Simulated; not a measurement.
Mg$_{2}$Si under load (space group Fm-3m), r2SCAN with spin-orbit coupling, rigid bands run with an electronic-structure code. Condition of this run: hydrostatic pressure 2 GPa (the target of the relaxation). Band gap 0.40 eV, N_c = 1.20e19 cm⁻³ and N_v = 4.97e19 cm⁻³ at 300 K, conductivity masses of 0.276 mₑ (electrons) and 0.418 mₑ (holes). Take k_BT = 0.02585 eV.

Q: What thermal injection velocity √(2k_BT/πm) limits a ballistic channel?

A: 1.02e7 cm/s for electrons and 8.32e6 cm/s for holes, a ratio of √(m_h/m_e) = 1.23, for dilute carriers.

Q: What built-in voltage has an abrupt junction with N_A = 1e16 and N_D = 1e18 cm⁻³, all dopants ionised?

A: V_bi = E_g/e − (k_BT/e) ln(N_c N_v/(N_A N_D)) = 0.40 − 0.02585 × 11.00 = 0.12 V, for the computed gap. This sets the majority carriers equal to the dopants, which is rough on the p side: the intrinsic density at this gap is about 1.0e16 cm⁻³, as high as N_A, so the hole density exceeds N_A and the full value is slightly higher.

Q: A film of it is 8 nm thick. Estimate the confinement energies in an infinite well.

A: ħ²π²/(2m t²) = 0.376 eV·nm²/(m/mₑ × t²) gives 21.3 meV for electrons and 14.1 meV for holes, so the gap would widen to about 0.44 eV. Finite barriers and nonparabolic bands lower this, and with several valleys or bands the heaviest mass along the normal sets the lowest level, not this average.

Rigid bands with the computed gap; masses take one relaxation time for all states.
